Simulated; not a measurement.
Consider BP in the zinc blende structure (space group F-43m, No. 216; a = 4.548 Å).

The other end (x = 1) is AlP in the zinc blende structure (space group F-43m, No. 216): 20.89 Å³/atom, gap 1.63 eV.

Method: PBE, PAW, 420 eV (no SOC).

Before the change:

Band gap: 1.25 eV

One thing is altered: Al replaces 25.0 % of the B, ordered in a cell of 8 atoms (starting symmetry P-43m) and fully relaxed.

Starting cell:

```yaml
crystal:
  lattice:
    - [-4.82525, 0.00000, 0.00000]
    - [0.00000, -4.82525, 0.00000]
    - [0.00000, 0.00000, 4.82525]
  atoms:
    - { symbol: P, position: [0.25000, 0.25000, 0.75000] }
    - { symbol: P, position: [0.75000, 0.25000, 0.25000] }
    - { symbol: P, position: [0.25000, 0.75000, 0.25000] }
    - { symbol: P, position: [0.75000, 0.75000, 0.75000] }
    - { symbol: B, position: [0.00000, 0.00000, 0.00000] }
    - { symbol: B, position: [0.50000, 0.00000, 0.50000] }
    - { symbol: Al, position: [0.00000, 0.50000, 0.50000] }
    - { symbol: B, position: [0.50000, 0.50000, 0.00000] }
```

Q: Estimate the effect on the mean first-shell distances.

A: The mean first-shell distances comes out as B–P 2.039 Å (end compound 1.970 Å), Al–P 2.239 Å (end compound 2.385 Å).

Q: What does the calculation give for the band gap after the change?

A: The band gap falls by 0.29 eV, from 1.25 eV to 0.96 eV.

Each cell is one ordered arrangement of few atoms, which overstates ordering effects compared with a random alloy. Whether these cells are dynamically stable was not tested.
